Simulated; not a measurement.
**Response to strain in PbSe**

Start from PbSe in the rock salt structure (space group Fm-3m, No. 225; a = 6.2178 Å). Axes: x, y, z lie along the cube axes.

Strains are applied to the cell and any free atomic positions relax.

Level of theory: PBE (PAW; 420 eV plane waves; no spin-orbit coupling).

Notes on the quantities. energy relative to the base: free energy F; pressure: mean of the normal stresses, compression positive.

```csv
change,volume per atom,band gap,energy relative to the base,pressure
base,30.05 Å³,0.43 eV,0 meV/atom,-0.1 kbar
uniaxial strain ε_zz = −3.00 %,29.15 Å³,0.31 eV,+11 meV/atom,16.5 kbar
uniaxial strain ε_zz = −2.50 %,29.30 Å³,(withheld),+7.5 meV/atom,13.3 kbar
uniaxial strain ε_zz = −2.00 %,29.45 Å³,0.36 eV,+4.7 meV/atom,10.3 kbar
uniaxial strain ε_zz = −1.50 %,29.60 Å³,0.38 eV,(withheld),7.5 kbar
uniaxial strain ε_zz = −1.00 %,29.75 Å³,0.40 eV,+1.1 meV/atom,4.8 kbar
uniaxial strain ε_zz = −0.50 %,29.90 Å³,0.42 eV,+0.3 meV/atom,2.3 kbar
uniaxial strain ε_zz = +0.50 %,30.20 Å³,0.45 eV,+0.3 meV/atom,-2.4 kbar
uniaxial strain ε_zz = +1.50 %,30.50 Å³,0.47 eV,+2.3 meV/atom,-6.5 kbar
uniaxial strain ε_zz = +2.00 %,30.65 Å³,0.48 eV,+4.0 meV/atom,-8.4 kbar
```

Fill in the withheld entries from the trend.


- uniaxial strain ε_zz = −2.50 %, band gap: 0.34 eV
- uniaxial strain ε_zz = −1.50 %, energy relative to the base: +2.6 meV/atom

Spin-orbit coupling, missing from the scalar runs, can matter with Pb. Whether these cells are dynamically stable was not tested.
